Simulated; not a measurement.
Fe on the Al site in spinel MgAl2O4, relaxed from two starting moments at each charge below.

The numbers are results of PBE, PAW (plane waves to 420 eV), not measurements. Details: 56-site cell; 2×2×2 Γ-centred k-points; start: the Al site; charged states image-corrected; no Hubbard U; energies good to tenths of an eV; flagged in the runs: a doubtful potential alignment, a host whose relaxation on this sampling wasn't shown to rest.

At charge 0 the runs end with 1.0 and 5.0 μB. The state with 1.0 μB lies 0.13 eV below the one with 5.0 μB. This small lead of low spin is a result of PBE without a U: real Fe³⁺ on octahedral sites of such oxides is high-spin, with five unpaired electrons.
